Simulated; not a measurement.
Strongest site found for H on several surfaces, against ½ H2(g).

Host crystals: rock-salt TiC, a metal or without a clear band gap; hexagonal WC, a metal or without a clear band gap; monolayer 1H WS2, with a band gap (PBE, PBE, scalar-relativistic without spin-orbit coupling).

Calculation: PBE (plane waves to 420 eV, PAW).

Counted are starts at which the adsorbate stayed whole and on top. Thin slabs; no dispersion, zero-point or thermal terms; negative values mean binding.

| surface, area an adsorbate | bonded to | E_ads (eV) | shortest bond to the host (Å) |
|---|---|---|---|
| hcp Co, ferromagnetic (0001), 22 Å² | 3 Co | -0.54 | 1.74 |
| fcc Ni, ferromagnetic (111), 11 Å² | 3 Ni | -0.55 | 1.68 |
| fcc Pt (111), 27 Å² | 3 Pt | [?] | 1.86 |
| bcc Mo (110), 14 Å² | 3 Mo | -0.75 | 1.93 |
| monolayer 1H WS2 basal plane, 79 Å² | 2 S | [?] | 1.79 |
| rock-salt TiC (100) (C + Ti on top), 9 Å² | C | [?] | 1.13 |
| hcp Ru (0001), 26 Å² | 3 Ru | [?] | 1.90 |
| bcc Ta (110), 31 Å² | 3 Ta | -0.97 | 2.03 |
| hexagonal WC (0001) (W on top), 7 Å² | 3 W | -0.67 | 2.00 |

Complete the blanks.


- fcc Pt (111), 27 Å², E_ads (eV): -0.46
- monolayer 1H WS2 basal plane, 79 Å², E_ads (eV): 2.14
- rock-salt TiC (100) (C + Ti on top), 9 Å², E_ads (eV): -0.14
- hcp Ru (0001), 26 Å², E_ads (eV): -0.64
